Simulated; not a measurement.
Worked energetics: Si(111):H with two OH

Si(111):H with two OH, 3 bilayers, surface cell 11.5 x 6.6 Å, 1x2x1 k points. Computed with PBE-D3(BJ) (plane waves to 420 eV, PAW). The slab states were run without spin polarisation. Saddle heights at 0 K without zero-point terms (NEB or saddle search) between ends relaxed from single starting guesses; cell and mesh not converged. The program's default check of the saddle order raised no doubt, which doesn't prove first order.

Step: H2O attacks the fragment of BCl3 (twice exchanged) and HCl forms, starting from the surface left by an earlier step (the surface fragment of BCl3 exchanges a second ligand with a neighbouring O-H group), after HCl has left.

The adsorption energy of H2O at the start, against the free H2O and the surface before it arrives, is -0.25 eV.

Total energies of the cell in eV (only differences have meaning):

```csv
state,energy (eV)
start,-26027.888
top of the barrier,-26027.255
end,-26028.328
```

Problem. Work out the barrier, the reaction energy, the back barrier, whether reaction or desorption wins, the rate at 673 K and the temperature at which it reaches one per second, for an assumed prefactor of 1e13 per second.

Solution. Barrier = -26027.255 - (-26027.888) = 0.63 eV. Reaction energy = -26028.328 - (-26027.888) = -0.44 eV. Back barrier = -26027.255 - (-26028.328) = 1.07 eV.
Against the free H2O and the slab the top lies at adsorption energy + barrier = -0.25 + 0.63 = +0.38 eV, above the separated reactants, so on energy alone an adsorbed molecule leaves more readily than it reacts.
With equal prefactors, reaction over desorption at 673 K = exp((0.25 - 0.63) / 0.0580) = about 10^-2.8; desorption usually has the larger prefactor, which lowers this ratio.
With an assumed prefactor of 1e13 per second, the rate at 673 K (kT = 0.0580 eV) is 1e13 x exp(-0.63 / 0.0580) = about 10^8.3 per second, and it reaches one per second at T = 0.63 / (8.617e-5 x ln 1e13) = about 240 K. This rate is for a molecule that stays adsorbed; most leave first. At the top the B-Cl bond has stretched from 1.87 to 2.81 Å, while the O-H bond is still whole (1.02 Å): the barrier is mainly for Cl leaving boron, and the hydrogen passes to Cl only after the top, so tunnelling of hydrogen should matter little here.
